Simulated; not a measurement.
Effect of Be interstitial (started 2.29 Å from the nearest host atom), symmetric start on BeTe

Consider a 24-atom supercell of BeTe in the zinc blende structure (space group F-43m, No. 216; a = 5.604 Å) at its relaxed geometry.

Perturbation: a neutral Be interstitial (started 2.29 Å from the nearest host atom), symmetric start, atoms relaxed at fixed cell.

Computed with PBEsol, no SOC. Γ-centred 4×3×4 mesh, Fermi–Dirac width 0.01 eV.

The pressure goes from zero to 0.9 GPa and the gap of the supercell goes from 1.84 eV to zero. The largest displacement of a host atom from its site in the perfect cell comes out as 0.17 Å and the final site of the added atom is the tetrahedral interstitial site with four host Be as nearest neighbours and 6 Te farther out, at 2.80–2.91 Å.

In so small a cell the defect repeats every few ångströms: this is an ordered compound, not a dilute defect. A case with no gap was solved on a k-mesh chosen for an insulator, which is coarse for it. The added atom started on a threefold axis, off the tetrahedral site where it ended, and the cell kept its symmetry, so it may sit on a saddle. With Te present, leaving out spin-orbit coupling can change the band edges. Seeded moments were not kept for Be interstitial (started 2.29 Å from the nearest host atom). The defect cell is spin-polarised and ends with 0.0 μB.
